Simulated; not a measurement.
Results of dielectric-dependent PBEsol hybrid (PAW) for MgZn2N2 (P-3m1, No. 164, 5 atoms in the cell; start mp-1245625).

Numerical settings: plane-wave cutoff 460 eV, 9×9×4 k mesh (along the axes of the cell as run), Fermi–Dirac smearing 0.01 eV, exact-exchange fraction 0.112 as found, scalar-relativistic PAW data made under PBE.

Cell (relaxed with PBEsol):

```
CELL_PARAMETERS angstrom
      3.30603     0.00000     0.00000
     -1.65302     2.86311     0.00000
      0.00000     0.00000     5.70966
ATOMIC_POSITIONS crystal
  Mg 0.00000 0.00000 0.00000
  Zn 0.66667 0.33333 0.34841
  Zn 0.33333 0.66667 0.65159
  N  0.66667 0.33333 0.76570
  N  0.33333 0.66667 0.23430
```

Q: Give the computed band gap.

A: 
- band gap: 1.07 eV (on the SCF k mesh)

Note: cell and atoms aren't relaxed at this level (pressure -1.3 GPa).

Computed values are for the static lattice.

The result took around 15 core-minutes (rough).

A start named mp-… is a Materials Project structure, which need not be a measured phase.

The program is a quantum-chemistry and plane-wave code.
